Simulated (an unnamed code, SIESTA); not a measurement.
An unnamed-code input for a self-consistent single point of Cr3Ni (P1, 4 atoms in the cell) (DFT, PBEsol, plane waves, PAW files made with PBE):

Unnamed-code input:
```yaml
crystal:
  lattice:
    - [-1.791176, 1.791176, 3.569438]
    - [1.791176, -1.791176, 3.569438]
    - [1.791176, 1.791176, -3.569438]
  atoms:
    - { symbol: Cr, position_ang: [-0.011653, 0.000004, 3.563863], spin: 3.0 }
    - { symbol: Cr, position_ang: [-0.037776, 1.844908, 1.787917] }
    - { symbol: Cr, position_ang: [1.839609, -0.048401, 1.757534] }
    - { symbol: Ni, position_ang: [0.000996, -0.005331, 0.029562] }
kpoints:
  mp_grid:
    grid: [7, 7, 7]
hamiltonian:
  xc: pbesol
  pseudopotentials:
    paw: { folder: ./paw }
    kind: paw
magnetization:
  spin_polarized: true
scf:
  occupations:
    method: gaussian
    width: 0.272 eV
output:
  forces: true
  eigenvalues: true
  stress: true
```

Question: Give the SIESTA input for the same structure, mesh, smearing and functional.

Answer: This is the input that was run; spellings and numerical settings could be chosen otherwise.

```
# files in the folder: Cr.psml Ni.psml (PseudoDojo PBEsol standard)
SystemName  Cr3Ni
SystemLabel Cr3Ni

NumberOfAtoms                4
NumberOfSpecies              2
%block ChemicalSpeciesLabel
  1 24 Cr
  2 28 Ni
%endblock ChemicalSpeciesLabel
LatticeConstant              1.0 Bohr
%block LatticeVectors
    -3.384832081    3.384832081    6.745260239
     3.384832081   -3.384832081    6.745260239
     3.384832081    3.384832081   -6.745260239
%endblock LatticeVectors
AtomicCoordinatesFormat      ScaledCartesian
%block AtomicCoordinatesAndAtomicSpecies
    -0.022021718    0.000006770    6.734724142  1
    -0.071386109    3.486370274    3.378673873  1
     3.476357940   -0.091464932    3.321258217  1
     0.001881967   -0.010073260    0.055864245  2
%endblock AtomicCoordinatesAndAtomicSpecies

XC.functional                GGA
XC.authors                   PBEsol
PAO.BasisSize                DZP
PAO.EnergyShift              0.01 Ry
MeshCutoff                   350 Ry
%block kgrid.MonkhorstPack
    7   0   0  0.0
    0   7   0  0.0
    0   0   7  0.0
%endblock kgrid.MonkhorstPack
OccupationFunction           MP
OccupationMPOrder            0
ElectronicTemperature        0.272 eV
Spin                         polarized
%block DM.InitSpin
  1 +3.00
  2 +0.00
  3 +0.00
  4 +0.00
%endblock DM.InitSpin

MaxSCFIterations             150
SCF.Mixer.Method             Pulay
SCF.Mixer.Weight             0.1
SCF.Mixer.History            6
SCF.DM.Tolerance             1.0E-04
Diag.ParallelOverK           true
WriteForces                  true
Charge.Mulliken              end
```

Basis, cutoffs, solver keys and any potentials are the target program's own. This input uses DFT, GGA PBEsol, numerical atomic orbitals DZP, PseudoDojo PBEsol standard norm-conserving potentials (rewritten from UPF to PSML).

The starting cell comes from a database of computed structures (which also holds hypothetical and non-ambient phases and stackings), without a prior relaxation at this level. Its lattice was rescaled by a random factor within 2.5 % of one. For this run, on top of that: atoms moved at random.
